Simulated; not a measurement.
A 243-atom cell of C on the O site in alpha quartz, charge −2, off equilibrium (a step of a relaxation). All values below come from PBE, PAW (plane waves to 420 eV). Γ-point k-points, no spin polarisation. The relaxation began from host sites, with small random moves.

```
243
Lattice="15.063 0.000 0.000 -7.532 13.045 0.000 0.000 0.000 16.529" Properties=species:S:1:pos:R:3 pbc="T T T"
Si    -1.254     2.003     1.924
Si     2.373     0.045     3.696
Si     1.241     2.230     0.029
C     -1.358     3.052     3.243
O      0.184     1.634     1.058
O      1.472     1.161     4.420
O      0.918     3.826     4.910
O      3.338     0.689     2.549
O      2.712     2.519     0.699
Si    -1.170     2.084     7.346
Si     2.392     0.016     9.180
Si     1.301     2.384     5.501
O     -1.072     3.236     8.509
O      0.287     1.843     6.681
O      1.434     1.122     9.888
O      0.827     3.673    10.330
O      3.365     0.702     8.075
O      2.774     2.561     6.231
Si    -1.203     2.069    12.861
Si     2.408     0.017    14.675
Si     1.306     2.284    11.022
O     -1.088     3.250    13.967
O      0.239     1.796    12.152
O      1.463     1.135    15.341
O      0.815     3.630    15.820
O      3.372     0.678    13.534
O      2.754     2.543    11.718
Si    -3.697     6.432     1.850
Si    -0.243     4.240     3.704
Si    -1.177     6.618     0.008
O     -3.566     7.586     2.999
O     -2.280     6.193     1.113
O     -0.954     5.596     4.424
O     -1.677     8.109     4.873
O      0.841     5.008     2.608
O      0.259     6.875     0.707
Si    -3.681     6.454     7.344
Si    -0.117     4.355     9.184
Si    -1.140     6.706     5.535
O     -3.608     7.621     8.488
O     -2.220     6.250     6.689
O     -1.069     5.471     9.894
O     -1.683     8.020    10.315
O      0.835     5.058     8.069
O      0.264     7.037     6.308
Si    -3.706     6.431    12.861
Si    -0.125     4.333    14.710
Si    -1.195     6.636    11.019
O     -3.575     7.598    13.989
O     -2.269     6.169    12.149
O     -1.066     5.480    15.374
O     -1.653     8.011    15.815
O      0.822     5.021    13.558
O      0.243     6.901    11.732
Si    -6.234    10.807     1.849
Si    -2.621     8.709     3.698
Si    -3.715    10.985     0.003
O     -6.093    11.952     2.993
O     -4.798    10.531     1.126
O     -3.601     9.832     4.361
O     -4.185    12.376     4.802
O     -1.693     9.392     2.543
O     -2.276    11.253     0.711
Si    -6.214    10.784     7.336
Si    -2.628     8.714     9.181
Si    -3.710    10.994     5.495
O     -6.087    11.946     8.473
O     -4.770    10.519     6.640
O     -3.577     9.830     9.889
O     -4.212    12.366    10.329
O     -1.679     9.414     8.059
O     -2.265    11.247     6.203
Si    -6.217    10.767    12.861
Si    -2.613     8.700    14.704
Si    -3.715    10.986    11.023
O     -6.075    11.941    13.971
O     -4.780    10.489    12.149
O     -3.572     9.811    15.407
O     -4.179    12.359    15.802
O     -1.684     9.403    13.559
O     -2.276    11.261    11.729
Si     3.783     2.073     1.826
Si     7.416     0.000     3.673
Si     6.313     2.277     0.010
O      3.956     3.237     2.951
O      5.227     1.793     1.115
O      6.456     1.097     4.393
O      5.848     3.648     4.800
O      8.339     0.693     2.530
O      7.743     2.558     0.718
Si     3.832     2.085     7.347
Si     7.443     0.027     9.147
Si     6.344     2.275     5.513
O      3.970     3.239     8.499
O      5.291     1.813     6.668
O      6.488     1.141     9.853
O      5.869     3.688    10.318
O      8.399     0.707     8.023
O      7.796     2.550     6.191
Si     3.836     2.071    12.839
Si     7.420     0.012    14.695
Si     6.350     2.292    10.999
O      3.960     3.238    13.968
O      5.273     1.810    12.121
O      6.461     1.120    15.397
O      5.831     3.658    15.827
O      8.358     0.706    13.557
O      7.787     2.551    11.711
Si     1.282     6.352     1.887
Si     4.898     4.341     3.669
Si     3.803     6.618     0.022
O      1.402     7.593     2.959
O      2.748     6.160     1.159
O      3.963     5.455     4.388
O      3.331     7.996     4.797
O      5.848     5.037     2.541
O      5.265     6.883     0.696
Si     1.328     6.442     7.372
Si     4.913     4.366     9.183
Si     3.818     6.621     5.508
O      1.487     7.561     8.551
O      2.771     6.171     6.669
O      3.967     5.486     9.894
O      3.370     8.043    10.356
O      5.856     5.057     8.049
O      5.268     6.900     6.202
Si     1.305     6.406    12.867
Si     4.891     4.353    14.698
Si     3.831     6.640    11.037
O      1.429     7.570    13.998
O      2.751     6.157    12.155
O      3.936     5.463    15.399
O      3.340     8.002    15.822
O      5.852     5.044    13.573
O      5.270     6.902    11.746
Si    -1.204    10.769     1.839
Si     2.380     8.671     3.654
Si     1.311    10.966    -0.003
O     -1.069    11.928     2.973
O      0.226    10.499     1.115
O      1.461     9.813     4.366
O      0.835    12.354     4.799
O      3.338     9.327     2.511
O      2.742    11.217     0.712
Si    -1.188    10.782     7.330
Si     2.420     8.707     9.208
Si     1.329    10.972     5.497
O     -1.049    11.958     8.452
O      0.250    10.503     6.628
O      1.440     9.816     9.884
O      0.838    12.372    10.295
O      3.360     9.395     8.071
O      2.756    11.237     6.227
Si    -1.201    10.785    12.856
Si     2.387     8.684    14.695
Si     1.311    10.987    11.005
O     -1.070    11.950    13.983
O      0.235    10.524    12.138
O      1.436     9.808    15.383
O      0.831    12.351    15.816
O      3.324     9.356    13.539
O      2.755    11.232    11.706
Si     8.847     2.070     1.819
Si    12.435    -0.035     3.587
Si    11.368     2.208    -0.041
O      8.973     3.231     2.952
O     10.239     1.763     1.062
O     11.481     1.048     4.349
O     10.840     3.660     4.819
O     13.288     0.413     2.299
O     12.828     2.338     0.561
Si     8.911     2.074     7.283
Si    12.460     0.006     9.176
Si    11.437     2.271     5.421
O      9.020     3.239     8.428
O     10.325     1.791     6.565
O     11.488     1.102     9.886
O     10.880     3.654    10.302
O     13.431     0.693     8.076
O     12.786     2.545     6.272
Si     8.852     2.086    12.853
Si    12.397    -0.008    14.675
Si    11.364     2.273    11.009
O      8.962     3.264    13.969
O     10.288     1.809    12.141
O     11.354     1.061    15.304
O     10.879     3.617    15.794
O     13.358     0.686    13.549
O     12.802     2.540    11.712
Si     6.335     6.414     1.831
Si     9.940     4.335     3.660
Si     8.865     6.634     0.016
O      6.476     7.580     2.958
O      7.777     6.146     1.125
O      8.970     5.445     4.372
O      8.380     7.997     4.789
O     10.813     5.066     2.508
O     10.289     6.945     0.727
Si     6.343     6.430     7.326
Si     9.951     4.351     9.159
Si     8.864     6.612     5.493
O      6.472     7.595     8.459
O      7.785     6.157     6.632
O      8.981     5.446     9.884
O      8.358     7.994    10.307
O     10.903     5.074     8.060
O     10.296     6.898     6.212
Si     6.344     6.424    12.872
Si     9.941     4.345    14.701
Si     8.850     6.612    11.013
O      6.474     7.589    14.000
O      7.775     6.146    12.148
O      9.003     5.473    15.409
O      8.364     8.012    15.836
O     10.872     5.049    13.559
O     10.282     6.899    11.728
Si     3.805    10.743     1.860
Si     7.426     8.694     3.668
Si     6.312    10.998     0.018
O      3.862    11.844     3.047
O      5.246    10.500     1.142
O      6.462     9.777     4.394
O      5.839    12.326     4.761
O      8.357     9.411     2.542
O      7.756    11.259     0.715
Si     3.840    10.773     7.344
Si     7.429     8.698     9.168
Si     6.331    10.979     5.489
O      3.975    11.935     8.476
O      5.277    10.492     6.640
O      6.472     9.805     9.875
O      5.851    12.348    10.325
O      8.385     9.398     8.055
O      7.772    11.235     6.209
Si     3.821    10.735    12.835
Si     7.414     8.709    14.717
Si     6.335    10.961    11.012
O      3.954    11.893    13.957
O      5.258    10.458    12.125
O      6.460     9.817    15.419
O      5.807    12.347    15.803
O      8.357     9.391    13.574
O      7.771    11.226    11.727
```

Which atoms (counted from 1) feel the largest forces, and how much energy is released by the end of this relaxation?


```csv
atom,Fx,Fy,Fz,size (eV/Å)
C4,-0.09,0.01,0.29,0.30
Si174,0.09,-0.07,-0.25,0.28
Si1,0.14,-0.05,-0.15,0.21
O33,-0.04,0.19,0.00,0.20
Si3,0.05,-0.17,-0.08,0.19
```
Relaxation lowers the energy by 0.097 eV.
